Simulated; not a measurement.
An input (PBE (PAW; 420 eV plane waves; no spin-orbit coupling)):

Input:
```yaml
crystal:
  lattice:
    - [0, 2.4046330695, 2.3324940774]
    - [2.4046330695, 0, 2.3324940774]
    - [2.4046330695, 2.4046330695, 0]
  atoms:
    - { symbol: B, position: [0, 0, 0] }
    - { symbol: As, position: [0.25, 0.25, 0.25] }
basis: { ecutwfc: 420, ecutrho_ratio: 4, xc_grid: 2, fft_grid_basis: typed }
kpoints: { mp_grid: { grid: [12, 12, 12] } }
hamiltonian:
  xc: pbe
  dispersion: none
  pseudopotentials: { kind: paw }
scf: { occupations: { method: fermi_dirac, width: 0.05 }, convergence: { dr2_threshold: 0.0000000002 } }
relax: { f_tol: 0.005, max_steps: 50 }
output: { forces: true, stress: true }
checkpoint: { write: state.ck, write_every: 1000 }
```

**Question.** Which symmetry and how many k-points will the program report, and about how many plane waves at Γ?

**Answer.** Space group I-4m2 (ITA 119) with 8 operations, k-points 163 of 1728, and 535 plane waves at Γ.

**Question.** And the final pressure?

**Answer.** 4.26 GPa (compression positive).

The cells carry an imposed strain or load. Whether these cells are dynamically stable was not tested. The cell was made from BAs in the zinc blende structure (space group F-43m, No. 216) by this change: uniaxial strain ε_zz = −3.00 %.
